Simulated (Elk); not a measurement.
## Elk run on GaCo (P1, 2 atoms in the cell): self-consistent single point

Method of the run: PBE, all-electron FP-LAPW, Elk's shipped species files, default APW+lo basis run with Elk 10.2.4.

This input was run:

```
tasks
  0

xctype
  20

spinpol
  .true.

reducebf
  0.5

rgkmax
  7.0

rmtscf
  0.9

stype
  3

swidth
  0.00367493

scale
  1.889726125

avec
    2.8472300000    0.0000000000    0.0000000000
    0.0000000000    2.8472300000    0.0000000000
    0.0000000000    0.0000000000    2.8472300000

atoms
  2   : nspecies
  'Ga.in'   : spfname
  1   : natoms; atposl, bfcmt below
  0.5003210000  0.4986290000  0.5047060000    0.0 0.0 0.0
  'Co.in'   : spfname
  1   : natoms; atposl, bfcmt below
  -0.0003210000  0.0013710000  -0.0047060000    0.0 0.0 -0.75

ngridk
  7 7 7
```

Output, abridged:

```
│ Elk code version 10.2.4 │

All units are atomic (Hartree, Bohr, etc.)

│ Ground-state run starting from atomic densities │

Lattice vectors :
   5.380484915       0.000000000       0.000000000
   0.000000000       5.380484915       0.000000000
   0.000000000       0.000000000       5.380484915

Unit cell volume      :    155.7629825
Brillouin zone volume :    1.592485002

Muffin-tin inner radius fraction :   0.1000000000E-01

Nuclei treated as point charges

Species :    1 (Ga)
 parameters loaded from : Ga.in
 name : gallium
 nuclear charge    :   -31.00000000
 electronic charge :    31.00000000
 atomic mass :    127097.2538
 muffin-tin radius :    2.160000000
 number of radial points in muffin-tin :    497
 atomic positions (lattice), magnetic fields (Cartesian) :
   1 :   0.00000000  0.00000000  0.00000000    0.00000000  0.00000000  0.00000000

Species :    2 (Co)
 parameters loaded from : Co.in
 name : cobalt
 nuclear charge    :   -27.00000000
 electronic charge :    27.00000000
 atomic mass :    107428.6517
 muffin-tin radius :    2.160000000
 number of radial points in muffin-tin :    497
 atomic positions (lattice), magnetic fields (Cartesian) :
   1 :   0.49935800  0.50274200  0.49058800    0.00000000  0.00000000 -0.75000000

Total number of atoms per unit cell :    2

Spin treatment :
 spin-polarised
 global magnetic field (Cartesian) :    0.000000000       0.000000000       0.000000000
 collinear magnetisation in z-direction

Number of Bravais lattice symmetries :   48
Number of crystal symmetries         :    1
Crystal has no inversion symmetry
Complex Hermitian eigensolver will be used

k-point grid :      7     7     7
k-point offset :    0.000000000       0.000000000       0.000000000
k-point set is reduced with full crystal symmetry group
Total number of k-points :      343

Muffin-tin radius times maximum |G+k| :    7.000000000
 using average radius
   [... lines left out ...]
Maximum |G| for potential and density :    12.00000000
 potential will be trimmed for |G| > 2 gkmax
Constant for pseudocharge density :    6
Radial integration step length :    4

G-vector grid sizes :     21    21    21
Number of G-vectors :     4553

Maximum angular momentum used for
 APW functions                      :    8
 outer part of muffin-tin           :    6
 inner part of muffin-tin           :    1

Total nuclear charge    :   -58.00000000
Total core charge       :    30.00000000
Total valence charge    :    28.00000000
Total excess charge     :    0.000000000
Total electronic charge :    58.00000000

Effective Wigner radius, rₛ :   0.8622817951

Number of empty states         :    8
Total number of valence states :   44
Total number of core states    :   30

Total number of local-orbitals :   31

Exchange-correlation functional :     20     0     0
 Perdew-Burke-Ernzerhof, Phys. Rev. Lett. 77, 3865 (1996)
 gradient requirement :    1
 generalised gradient approximation (GGA)

Smearing type :    3
 Fermi-Dirac
Smearing width :   0.3674930000E-02
Effective electronic temperature (K) :    1160.451112

Mixing type :    3
 Broyden mixing, J. Phys. A: Math. Gen. 17, L317 (1984)

Kohn-Sham potential initialised from atomic data
│ Self-consistent loop started │
│ Loop number : 1 │
 total energy                :     -3343.19696099
 total moment                :    1.038481304
│ Loop number : 2 │
 total energy                :     -3342.96697261
 total moment                :    1.044583396
RMS change in Kohn-Sham potential (target) :    1.735040407     (  0.1000000000E-05)
Absolute change in total energy (target)   :   0.2299883822     (  0.1000000000E-03)
│ Loop number : 3 │
 total energy                :     -3344.86411892
 total moment                :   0.9514036113
RMS change in Kohn-Sham potential (target) :    1.681490130     (  0.1000000000E-05)
Absolute change in total energy (target)   :    1.839649217     (  0.1000000000E-03)
│ Loop number : 4 │
 total energy                :     -3339.75184801
 total moment                :   0.4556623179
RMS change in Kohn-Sham potential (target) :   0.9933028666     (  0.1000000000E-05)
Absolute change in total energy (target)   :    4.652358608     (  0.1000000000E-03)
│ Loop number : 5 │
 total energy                :     -3337.76252746
   [... lines left out ...]
RMS change in Kohn-Sham potential (target) :   0.5679860791E-05 (  0.1000000000E-05)
Absolute change in total energy (target)   :   0.3587580841E-04 (  0.1000000000E-03)
│ Loop number : 20 │
 total energy                :     -3337.73574221
 total moment                :  -0.2490640917E-02
RMS change in Kohn-Sham potential (target) :   0.8646267994E-05 (  0.1000000000E-05)
Absolute change in total energy (target)   :   0.2714247707E-03 (  0.1000000000E-03)
│ Loop number : 21 │
 total energy                :     -3337.73563124
 total moment                :  -0.9907776855E-03
RMS change in Kohn-Sham potential (target) :   0.2943827491E-05 (  0.1000000000E-05)
Absolute change in total energy (target)   :   0.4311060593E-04 (  0.1000000000E-03)
│ Loop number : 22 │
 total energy                :     -3337.73559089
 total moment                :  -0.5869364507E-03
RMS change in Kohn-Sham potential (target) :   0.7133378737E-06 (  0.1000000000E-05)
Absolute change in total energy (target)   :   0.5113260477E-04 (  0.1000000000E-03)
Convergence targets achieved

│ Loop number : 23 │

Energies :
 Fermi                       :     0.372715241235
 sum of eigenvalues          :     -1912.57121849
 electron kinetic            :      3396.63795644
 core electron kinetic       :      3127.16664485
 Coulomb                     :     -6598.73212711
 Coulomb potential           :     -5133.03215318
 nuclear-nuclear             :     -453.880311289
 electron-nuclear            :     -7156.67147846
 Hartree                     :      1011.81966264
 Madelung                    :     -4032.21605052
 xc potential                :     -176.177021747
 xc effective B-field        :    -0.109411228771E-08
 external B-field            :      0.00000000000
 exchange                    :     -132.860161919
 correlation                 :     -2.77967079158
 electron entropic           :    -0.157822127675E-02
 total energy                :     -3337.73558161
 (external B-field energy excluded from total)

Density of states at Fermi energy :    35.33561362
 (states/Hartree/unit cell)

Estimated indirect band gap :   0.7080990470E-02
 from k-point    201 to k-point    130
Estimated direct band gap   :   0.2196813381E-01
 at k-point    186

Charges :
 core                        :    30.00000000
 valence                     :    28.00000000
 interstitial                :    2.912547126
 muffin-tins (core leakage)
  species :    1 (Ga)
   atom    1                 :    29.29605877     (  0.2681343401E-02)
  species :    2 (Co)
   atom    1                 :    25.79139411     (  0.1692678929E-02)
 total in muffin-tins        :    55.08745287
 total calculated charge     :    57.99113722
 total charge                :    58.00000000
 error                       :   0.8862779734E-02

Moments :
 interstitial                :   0.9131234170E-05
 muffin-tins
  species :    1 (Ga)
   atom    1                 :   0.6556987603E-05
  species :    2 (Co)
   atom    1                 :  -0.1862711833E-03
 total in muffin-tins        :  -0.1797141957E-03
 total moment                :  -0.1705829616E-03

│ Self-consistent loop stopped │
```

The run converged in 23 iterations. The count includes the last loop, which Elk runs after its targets are met.

The starting cell comes from a database of computed structures (which also holds hypothetical and non-ambient phases and stackings), without a prior relaxation at this level. Its atoms were displaced at random from the sites of space group no. 221. The starting moments vanished: the run ended non-magnetic, which need not be the lowest state. Values depend on the basis (sphere radii, cutoffs, local orbitals), which need not be converged. The log's line on a gap gives a spacing of levels on this mesh, which the program prints for metals too.

Cost on one core of a shared machine: roughly 3 min.
